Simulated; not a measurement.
Start of a relaxation of ZnSe/HgS zinc blende (001) superlattice Hg5Zn7S6Se6 on ZnSe, with like interfaces (HgS held in this type, which need not be the stable form):

```xyz
24
Lattice="4.0540 0.0000 0.0000 0.0000 4.0540 0.0000 0.0000 0.0000 35.6535" Properties=species:S:1:pos:R:3 pbc="T T T"
Zn     0.0000     0.0000     0.0000
Se     2.0270     0.0000     1.4330
Zn     2.0270     2.0270     2.8661
Se     0.0000     2.0270     4.2991
Zn     0.0000     0.0000     5.7322
Se     2.0270     0.0000     7.1652
Zn     2.0270     2.0270     8.5982
Se     0.0000     2.0270    10.0313
Zn     0.0000     0.0000    11.4643
Se     2.0270     0.0000    12.8974
Zn     2.0270     2.0270    14.3304
Se     0.0000     2.0270    15.7635
Zn     0.0000     0.0000    17.1965
S      2.0270     0.0000    18.6868
Hg     2.0270     2.0270    20.2345
S      0.0000     2.0270    21.7821
Hg     0.0000     0.0000    23.3297
S      2.0270     0.0000    24.8774
Hg     2.0270     2.0270    26.4250
S      0.0000     2.0270    27.9726
Hg     0.0000     0.0000    29.5203
S      2.0270     0.0000    31.0679
Hg     2.0270     2.0270    32.6155
S      0.0000     2.0270    34.1632
```

These are PBE (plane waves to 420 eV, PAW) values and carry that method's errors. Scalar-relativistic, without spin–orbit coupling. Its k-point mesh 8×8×1, Fermi–Dirac width 0.01 eV.

Held fixed: cell quantities a, b, angles; free forces relaxed under 0.02 eV/Å.

**Question.** What does it relax into, and how much energy is released?

**Answer.** The energy falls by 0.257 eV, and the end has space group P-4m2, which the start had and the run cannot lower.

```xyz
24
Lattice="4.0540 0.0000 0.0000 0.0000 4.0540 0.0000 0.0000 0.0000 35.6251" Properties=species:S:1:pos:R:3 pbc="T T T"
Zn     0.0000     0.0000    -0.0017
Se     2.0270     0.0000     1.4309
Zn     2.0270     2.0270     2.8601
Se     0.0000     2.0270     4.2934
Zn     0.0000     0.0000     5.7257
Se     2.0270     0.0000     7.1587
Zn     2.0270     2.0270     8.5914
Se     0.0000     2.0270    10.0241
Zn     0.0000     0.0000    11.4571
Se     2.0270     0.0000    12.8894
Zn     2.0270     2.0270    14.3227
Se     0.0000     2.0270    15.7519
Zn     0.0000     0.0000    17.1845
S      2.0270     0.0000    18.4453
Hg     2.0270     2.0270    20.0476
S      0.0000     2.0270    21.6357
Hg     0.0000     0.0000    23.2257
S      2.0270     0.0000    24.8146
Hg     2.0270     2.0270    26.4040
S      0.0000     2.0270    27.9934
Hg     0.0000     0.0000    29.5822
S      2.0270     0.0000    31.1722
Hg     2.0270     2.0270    32.7603
S      0.0000     2.0270    34.3626
```
